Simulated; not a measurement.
# LiGaO2 (R-3m, No. 166, 4 atoms in the primitive rhombohedral cell; start mp-8002; a measured phase of this formula has another space group): lattice parameter a of the hexagonal cell by level of theory

No measured value is used here.

```
level (code)         value (Å)
-------------------  ---------
LDA             2.881
PBE             2.947
PBEsol            ___
PBE-D3(BJ)      2.921
PBE-D4          2.924
```

Fill in the missing entries.


- PBEsol, value (Å): 2.913

LDA, PBE, PBEsol, PBE-D3(BJ), PBE-D4: the relaxation could not lower the start's symmetry, so the cell can be a saddle point above a distorted one. The program's density-functional and Hartree–Fock values are scalar-relativistic unless marked +SOC, with PAW data made under PBE.

A start named mp-… is a Materials Project structure, which need not be a measured phase.
